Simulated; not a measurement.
A stack in vacuum: Ni, three planes-slab (1×1) on hcp Os, six planes-slab (1×1), started at parallel, no shift (facing atoms over hollows or bridges; layers strained to one cell; started ferromagnetic); the local minimum reached from a spacing of 2.2 Å, and another start can end elsewhere.

Values marked by level come from PBE+D3(BJ) (plane waves to 420 eV, PAW); r2SCAN (plane waves to 500 eV, PAW). Geometries and values that name no level are of the first. Scalar-relativistic, without spin–orbit coupling; the geometry lies near a switch of the D3 term's coordination numbers. Its k-point mesh 18×18×1, Fermi–Dirac width 0.05 eV. A dipole correction is on.

Question: Predict its spacing and binding.

Answer: gap between facing atomic planes: 2.03 Å
step of the vacuum level across the stack (top less bottom): -0.59 eV
in-plane strain of Ni, three planes-slab against the same thin slab relaxed alone: +11.8 %
interaction energy of the frozen layers: -375.9 meV/Å²
interaction energy without the D3 term at this geometry: -286.3 meV/Å²
interaction energy at r2SCAN, without a dispersion term, at this geometry: -307.2 meV/Å²
work functions of the lower and upper faces: 5.34 and 4.75 eV
